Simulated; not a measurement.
The slab is C(100) 2x1 dimer surface, 2 rows of 3 dimers, 6 layers, bottom layer H-capped and fixed; cell 10.1 x 7.5 Å; about 4 Å thick over the host's atoms, 24 atoms held. Method: PBE-D3(BJ) (plane waves to 420 eV, PAW). Sampling: 1x2x1 k points. The slab states were run without spin polarisation. Slab thickness, cell and mesh are as stated and are not converged limits. All energies are electronic energies at 0 K, without vibrations. Each state was relaxed from one prepared geometry.

One SiH4 a cell is brought to C(100)-2x1. Relaxed result near the molecule:

```
atom    x (Å)  y (Å)   z (Å)
------  -----  -----  ------
C(1)    2.580  0.629   6.278
C(3)    3.060  1.887   5.583
C(15)   2.579  3.144   6.277
C(17)   3.060  4.401   5.584
C(29)   2.580  5.658   6.278
C(42)   6.224  0.629   6.277
C(44)   5.743  1.886   5.583
C(56)   6.224  3.144   6.278
C(58)   5.743  4.401   5.583
C(70)   6.224  5.658   6.277
Si(a0)  4.525  3.055   9.190
H(a1)   4.436  4.292   8.359
H(a2)   4.399  1.847   8.324
H(a3)   5.839  3.024   9.894
H(a4)   3.409  3.058  10.185
```

What is the adsorption energy against the free SiH4 and the slab before, and how much of it is dispersion?

-0.26 eV (negative: bound); the D3 term gives -0.27 eV of it. Its closest contacts to the rest of the cell: H(a1)...C(56) 2.97 Å, H(a2)...C(1) 3.00 Å, H(a2)...C(42) 3.00 Å.
